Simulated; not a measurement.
We consider AgInTe2 (model structure, started from the chalcopyrite type, I-42d, No. 122, 8 atoms in the cell), described by r²SCAN (PAW).

Settings: plane-wave cutoff 560 eV, 8×8×8 k mesh, Fermi–Dirac smearing 0.01 eV, no spin polarisation, scalar-relativistic PAW data made under PBE.

Cell (relaxed at this level):

```yaml
crystal:
  lattice:
    - [-3.25792, 3.25792, 6.42661]
    - [3.25792, -3.25792, 6.42661]
    - [3.25792, 3.25792, -6.42661]
  atoms:
    - { symbol: Ag, position: [0.75000, 0.25000, 0.50000] }
    - { symbol: Ag, position: [0.00000, 0.00000, 0.00000] }
    - { symbol: In, position: [0.25000, 0.75000, 0.50000] }
    - { symbol: In, position: [0.50000, 0.50000, 0.00000] }
    - { symbol: Te, position: [0.12186, 0.12500, 0.49686] }
    - { symbol: Te, position: [0.62814, 0.62500, 0.50314] }
    - { symbol: Te, position: [0.37500, 0.87814, 0.00314] }
    - { symbol: Te, position: [0.87500, 0.37186, 0.99686] }
```

What does this level give for the band gap?


band gap: 0.55 eV

Spin–orbit coupling is not included; with these elements it can move the gap by several tenths of an eV or more.

The computed numbers hold no vibrational or temperature effects.

A model structure was made by putting elements into a prototype or built by hand; here it ended with the formula and space group of a phase in our tables.

The program is a quantum-chemistry and plane-wave code.
